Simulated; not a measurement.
Start from CdTe in the zinc blende structure (space group F-43m, No. 216; a = 6.618 Å). Axes: x, y, z lie along the cube axes.

All numbers come from DFT with PBE, PAW potentials and a 420 eV plane-wave cutoff, no spin-orbit coupling.

For the base:

| Item | Result |
|---|---|
| Gap character | direct at Γ |
| Band gap | 0.59 eV |
| Volume per atom | 36.23 Å³ |

Modification: tensile biaxial strain of 1.11 % in the plane normal to [110], as in epitaxy on a mismatched substrate; the out-of-plane cell vector and the atoms relax.

Q: Estimate the effect on the gap character.

A: The gap character stays direct at Γ.

Q: Estimate the effect on the band gap.

A: The band gap shrinks by 0.10 eV to 0.49 eV.

Q: Estimate the effect on the volume per atom.

A: The volume per atom goes up by 0.472 Å³ (36.23 Å³ → 36.71 Å³).

A biaxial case was relaxed in a doubled cell and then solved in the primitive one. With Te present, leaving out spin-orbit coupling can change the band edges. No phonon test of stability was made. Labels are those of the standard path for the cell's own space group.
